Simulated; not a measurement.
How far PBE and r2SCAN part for Cu3N

The reference is Cu₃N (space group Pm-3m, No. 221; a = 3.827 Å).

(Cell as relaxed with PBE.)

Levels (PAW): PBE (420 eV, no spin-orbit coupling); r2SCAN (500 eV, scalar-relativistic without spin-orbit coupling).

Each level relaxes its own structure.

```tsv
quantity	PBE	r2SCAN
volume per atom	14.01 Å³	13.58 Å³
lattice parameter a	3.827 Å	3.787 Å
band gap	0.22 eV	0.23 eV
gap character	indirect, R → M	indirect, R → M
hole mass (degenerate bands, along [100])	0.14, 0.14, 2.1 mₑ	0.13, 0.13, 2.0 mₑ
```

PBE's volume per atom lies 0.43 Å³ above r2SCAN's (3.2 %); PBE's lattice parameter a lies 0.040 Å above r2SCAN's (1.0 %); the two agree on the gap character. Neither level is exact; r2SCAN is the comparison here, not a measurement.

Effective masses come from finite differences of ±0.01 Å⁻¹. Whether these cells are dynamically stable was not tested. All final runs are without spin polarisation. The zero or small gap of Cu3N can change with the level of theory.
